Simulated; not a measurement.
A bare Li wire along [111], 19 atoms a period, relaxed period 3.063 Å, atoms relaxed at that period. At each strain they keep the same fractional positions, so the wire's width is held fixed.

| strain | energy (meV a period) | axial force (nN) |
|---|---|---|
| -0.015 | +8.2 | -0.57 |
| +0.015 | +7.4 | +0.51 |

Method: PBE (plane waves to 420 eV, PAW). Mesh 1×1×22. No spin polarisation. It repeats along c; a and b span vacuum. An idealised model, cut from the bulk lattice. Symmetry and one short period hold its shape; lower forms weren't sought. Buckling under compression is shut out by symmetry and the short period. Energies are free energies at a Fermi–Dirac width of 0.05 eV, from the unstrained cell.

Largest distance between nuclei across the axis 10.9 Å.

Problem. Work out the axial stiffness dF/dε in two ways, and what it means for a modulus.

Solution. From the forces: (+0.51 − (-0.57))/0.030 = 36.0 nN. From the energies: (E₊ + E₋)/(ε² c) = 0.0156 eV/(0.015² × 3.063 Å) = 22.64 eV/Å = 36.3 nN. The two agree to within 1 %. A modulus needs an area, which is a convention at this size: a disc as wide as the nuclei (10.9 Å) gives 39 GPa, one 2.5 Å wider 26 GPa. Since the width was held fixed under strain, these are upper bounds to a Young's modulus for the same area: letting the wire thin or thicken would lower the stiffness.
